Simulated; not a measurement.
L1₀ (CuAu-type) FePd, treated with r²SCANh (PAW).

Run with plane-wave cutoff 520 eV, 10×10×8 k mesh (along the axes of the cell as run), Fermi–Dirac smearing 0.05 eV, spin-polarised with parallel moments, scalar-relativistic PAW data made under PBE.

Cell (relaxed at this level):

```yaml
crystal:
  lattice:
    - [2.71510, 0.00000, 0.00000]
    - [0.00000, 2.71510, 0.00000]
    - [0.00000, 0.00000, 3.73379]
  atoms:
    - { symbol: Fe, position: [0.00000, 0.00000, 0.00000], spin: 3.0 }
    - { symbol: Pd, position: [0.50000, 0.50000, 0.50000] }
```

**Question.** Estimate the magnetic moment (largest site, within a sphere) that the calculation returns.

**Answer.** 
- magnetic moment (largest site, within a sphere) = 3.41 μB

Spins in the cell block are starting values.

Moments are spin moments.

The program is a first-principles code.
